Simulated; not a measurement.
Start from Na in the bcc (W type) structure (space group Im-3m, No. 229; a = 4.197 Å).

(Cell as relaxed with PBE.)

Levels (PAW): PBE (420 eV, no SOC); r2SCAN (500 eV, no spin-orbit coupling).

Each level relaxes its own structure.

| base | PBE | r2SCAN |
|---|---|---|
| volume per atom | 36.95 Å³ | 37.63 Å³ |
| lattice parameter a | 4.197 Å | 4.222 Å |
| band gap | zero | zero |

The change: a fraction x = 0.25 of the Na sites is given to K, ordered in a cell of 4 atoms (starting symmetry Immm) and fully relaxed.

| quantity | PBE | r2SCAN |
|---|---|---|
| shortest interatomic distance | 3.671 Å | ? |
| mixing energy (to 0.01 eV only: unlike meshes or grids) | +0.02 eV/atom | ? |
| band gap | zero | ? |
| deviation of the volume from the linear (Vegard-type) interpolation | -2.1 % | ? |

Q: What does r2SCAN give?

A: 
- shortest interatomic distance, r2SCAN: 3.705 Å
- mixing energy (to 0.01 eV only: unlike meshes or grids), r2SCAN: +0.03 eV/atom
- band gap, r2SCAN: zero
- deviation of the volume from the linear (Vegard-type) interpolation, r2SCAN: -2.3 %

PBE's shortest interatomic distance lies 0.034 Å below r2SCAN's (0.9 %); PBE's deviation of the volume from the linear lies 0.2 % above r2SCAN's; the two agree on the band gap. Neither level is exact; r2SCAN is the comparison here, not a measurement.

These are small ordered cells, not random alloys; other orderings at the same x differ. No phonon test of stability was made.
